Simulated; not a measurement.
Take CaS in the rock salt structure (space group Fm-3m, No. 225) as the base.

```yaml
crystal:
  lattice:
    - [0.00000, 2.85601, 2.85601]
    - [2.85601, 0.00000, 2.85601]
    - [2.85601, 2.85601, 0.00000]
  atoms:
    - { symbol: Ca, position: [0.00000, 0.00000, 0.00000] }
    - { symbol: S, position: [0.50000, 0.50000, 0.50000] }
```

Cartesian axes are those of the cell as printed.

All numbers come from PBE, no SOC.

Strains are applied to the cell and any free atomic positions relax.

One change was made to it. Results:

| quantity | base | after |
|---|---|---|
| pressure (mean of the normal stresses, compression positive) | -0.01 GPa | -1.48 GPa |
| smallest direct gap | 3.18 eV | 3.17 eV |

**Question.** What was done to the base?
(A) uniaxial strain ε_zz = −2.00 %
(B) uniaxial strain ε_zz = +0.50 %
(C) uniaxial strain ε_zz = +3.00 %

**Answer.** C, uniaxial strain ε_zz = +3.00 %. For comparison, the pressure in the other runs: uniaxial strain ε_zz = −2.00 % gives 1.25 GPa; uniaxial strain ε_zz = +0.50 % gives -0.29 GPa.

Semilocal Kohn–Sham gaps tend to fall short of experiment. Whether these cells are dynamically stable was not tested.
